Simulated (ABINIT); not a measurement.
**Worked example: self-consistent single point of Li3V4O11F (P1, 19 atoms in the cell) in ABINIT**

Method: PBEsol, norm-conserving pseudopotentials (PseudoDojo nc-sr-04 PBEsol standard) (plane waves; ABINIT).

Input:

```
# Li3V4O11F, PseudoDojo nc-sr-04 PBEsol standard
pp_dirpath "./"
pseudos "Li.upf, V.upf, O.upf, F.upf"
acell 3*1.0
rprim
         9.7551819951    0.0000000000    0.0000000000
        -1.8729056724    9.6806266303    0.0000000000
        -1.6746280485   -1.1672195765   15.6359681209
natom 19
ntypat 4
znucl 3 23 8 9
typat 1 1 1 2 2 2 2 3 3 3 3 3 3 3 3 3 3 3 4
xcart
        -1.2612614594    5.0175936718   13.4838334688
         3.8306292476    2.1395088023   12.3145757727
         5.5300763631    0.3907943894    5.8448812433
         3.8588132484    7.6170920616   15.2791553284
         5.8484670632    6.0488852980    8.7036052948
         1.1014071588    3.4349656917    7.0638613180
         2.5427938350    1.7340955326    0.5977630613
         6.7985288711    8.9346708358    7.9762200578
         0.4356718717    8.5445648223   13.6001650716
         8.0526806235    7.3635531023    0.9611429604
         2.7593589551    6.3162033752    6.7566145444
         4.6472958457    6.1061457856   11.8334570336
        -0.9745984857    4.3388615423    9.7713855578
         1.8610328203    3.5134375188   15.4378604048
         1.4371301133    2.1345404340    3.9285369904
         3.4488337435    1.9214342149    8.6701443231
         7.2969135613    0.8887785400   14.6435532243
         5.4474771558    0.0612277258    2.2285945363
         7.0867229394    4.0545874478    5.6559987484
ecut 84 Ry
occopt 1
nband 70
kptopt 1
ngkpt 3 3 2
nshiftk 1
shiftk 0 0 0
nstep 50
toldfe 1.0e-09
diemac 6
prtwf 0
prtden 0
```

Output, abridged:

```
 Symmetries : space group P1 (#  1); Bravais aP (primitive triclinic)

 -outvars: echo values of preprocessed input variables --------
            acell      1.0000000000E+00  1.0000000000E+00  1.0000000000E+00 Bohr
           diemac      6.00000000E+00
             ecut      4.20000000E+01 Hartree
              ixc     -116133
         kptrlatt        3    0    0      0    3    0      0    0    2
          kptrlen      2.92655460E+01
            natom          19
            nband          70
            ngfft          60      60      96
             nkpt          10
            nstep          50
             nsym           1
           ntypat           4
            rprim      9.7551819951E+00  0.0000000000E+00  0.0000000000E+00
                      -1.8729056724E+00  9.6806266303E+00  0.0000000000E+00
                      -1.6746280485E+00 -1.1672195765E+00  1.5635968121E+01
          spgroup           1
           toldfe      1.00000000E-09 Hartree
            typat      1  1  1  2  2  2  2  3  3  3  3  3  3  3  3  3  3  3  4
             xred      1.3822000000E-01  6.2229000000E-01  8.6236000000E-01
                       5.8854000000E-01  3.1597000000E-01  7.8758000000E-01
                       6.4746000000E-01  8.5440000000E-02  3.7381000000E-01
                       7.3700000000E-01  9.0466000000E-01  9.7718000000E-01
   [... 15 lines left out ...]
            znucl        3.00000   23.00000    8.00000    9.00000

== DATASET  1 ==================================================================

 Real(R)+Recip(G) space primitive vectors, cartesian coordinates (Bohr,Bohr^-1):
 R(1)=  9.7551820  0.0000000  0.0000000  G(1)=  0.1025096  0.0198325  0.0124594
 R(2)= -1.8729057  9.6806266  0.0000000  G(2)=  0.0000000  0.1032991  0.0077112
 R(3)= -1.6746280 -1.1672196 15.6359681  G(3)=  0.0000000  0.0000000  0.0639551
 Unit cell volume ucvol=  1.4766026E+03 bohr^3
 Angles (23,13,12)=  9.30095012E+01  9.60962992E+01  1.00949704E+02 degrees

 getcut: wavevector=  0.0000  0.0000  0.0000  ngfft=  60  60  96
         ecut(hartree)=     42.000   => boxcut(ratio)=   2.08608

12 -116133 1 -1 1944                          pspcod,pspxc,lmax,lloc,mmax
     nproj     2     2     0

12 -116133 2 -1 1536                          pspcod,pspxc,lmax,lloc,mmax
     nproj     2     2     2

12 -116133 2 -1 936                           pspcod,pspxc,lmax,lloc,mmax
     nproj     2     2     1

12 -116133 2 -1 832                           pspcod,pspxc,lmax,lloc,mmax
     nproj     2     2     1

   1.83359141E+04                                ecore*ucvol(ha*bohr**3)

_setup2: Arith. and geom. avg. npw (full set) are   19197.500   19197.494

--- !BeginCycle
solver: {iscf: 7, nstep: 50, nline: 4, wfoptalg: 0, }
tolerances: {toldfe: 1.00E-09, }
...

     iter   Etot(hartree)      deltaE(h)  residm     vres2
 ETOT  1  -518.98948907110    -5.190E+02 2.297E-01 1.389E+04
 ETOT  2  -457.78361490832     6.121E+01 2.213E-02 3.175E+05
 ETOT  3  -521.66819658299    -6.388E+01 1.217E-01 1.274E+03
 ETOT  4  -522.58020605296    -9.120E-01 2.698E-02 1.753E+03
 ETOT  5  -522.65385119808    -7.365E-02 4.401E-03 1.336E+03
 ETOT  6  -522.77821886882    -1.244E-01 2.877E-03 6.377E+02
   [... 11 lines left out ...]
 ETOT 18  -522.89185835203    -6.278E-07 2.823E-04 9.901E-04
 ETOT 19  -522.89185850123    -1.492E-07 6.418E-04 5.694E-05
 ETOT 20  -522.89185850834    -7.111E-09 2.450E-04 2.313E-05
 ETOT 21  -522.89185850856    -2.181E-10 5.444E-04 3.312E-05
 ETOT 22  -522.89185850882    -2.548E-10 1.965E-04 2.383E-05

 At SCF step   22, etot is converged :
  for the second time, diff in etot=  2.548E-10 < toldfe=  1.000E-09

 Cartesian components of stress tensor (hartree/bohr^3)
  sigma(1 1)=  3.44622179E-04  sigma(3 2)= -8.50514910E-06
  sigma(2 2)=  3.26548786E-04  sigma(3 1)= -1.41819111E-05
  sigma(3 3)=  3.25025664E-04  sigma(2 1)= -8.09779622E-06

 ----iterations are completed or convergence reached----

 reduced coordinates (array xred) for   19 atoms
       0.138220000003      0.622290000003      0.862360000004
       0.588539999995      0.315969999999      0.787580000003
       0.647460000002      0.085440000000      0.373810000002
   [... 16 lines left out ...]
 cartesian forces (eV/Angstrom) at end:
    1      0.06234322313325     0.05809226905019     0.00152988214418
    2     -0.02395946177169    -0.03492963104792    -0.01078434113976
    3     -0.00144722471461    -0.01583738861298    -0.05264064960718
   [... 16 lines left out ...]
 frms,max,avg= 5.4331390E-01 1.2718884E+00   3.533E-07 -1.341E-04  6.365E-05 e/A
 length scales=  1.000000000000  1.000000000000  1.000000000000 bohr
              =  0.529177208590  0.529177208590  0.529177208590 angstroms
 Fermi (or HOMO) energy (hartree) =   0.05900   Average Vxc (hartree)=  -0.37264
 Eigenvalues (hartree) for nkpt=  10  k points:
 kpt#   1, nband= 70, wtk=  0.05556, kpt=  0.0000  0.0000  0.0000 (reduced coord)
  -2.29945   -2.29630   -2.29316   -2.29238   -1.49409   -1.48675   -1.47649   -1.34690
  -1.34354   -1.34234   -1.34156   -1.34074   -1.34058   -1.33776   -1.33750   -1.33633
  -1.33589   -1.33395   -1.33371   -0.72252   -0.56829   -0.55543   -0.53632   -0.53570
  -0.53420   -0.53160   -0.52860   -0.52300   -0.52278   -0.51873   -0.51275   -0.10604
  -0.10052   -0.09296   -0.09192   -0.09062   -0.08399   -0.08258   -0.07942   -0.07654
  -0.07192   -0.06622   -0.06308   -0.05864   -0.05381   -0.04807   -0.04526   -0.03998
  -0.03746   -0.03270   -0.02753   -0.02022   -0.01256   -0.00205    0.00382    0.00881
   0.01050    0.01389    0.02222    0.02555    0.02881    0.03587    0.03623    0.03828
   0.04752    0.05242    0.05900    0.13985    0.14692    0.15734
 prteigrs : prtvol=0 or 1, do not print more k-points.

--- !EnergyTerms
comment             : Components of total free energy in Hartree
kinetic             :  2.70080936438654E+02
hartree             :  1.74116849710984E+02
xc                  : -1.00347065996106E+02
Ewald energy        : -2.94924868446249E+02
psp_core            :  1.24176365161411E+01
local_psp           : -5.43820046627202E+02
non_local_psp       : -4.04153001050393E+01
total_energy        : -5.22891858508818E+02
total_energy_eV     : -1.42286110791522E+04
band_energy         : -7.46077479258737E+01
...

-Cartesian components of stress tensor (GPa)         [Pressure= -9.7697E+00 GPa]
- sigma(1 1)=  1.01391329E+01  sigma(3 2)= -2.50230084E-01
- sigma(2 2)=  9.60739535E+00  sigma(3 1)= -4.17246159E-01
- sigma(3 3)=  9.56258358E+00  sigma(2 1)= -2.38245350E-01

 Calculation completed.
```

The run converged in 22 iterations.

The starting cell comes from a database of computed structures (which also holds hypothetical and non-ambient phases and stackings), without a prior relaxation at this level. With a pressure of about -10 GPa the cell is away from its equilibrium volume at this level. Forces in this geometry exceed 1 eV/Å.

Cost on one core of a shared machine: roughly 40 min.
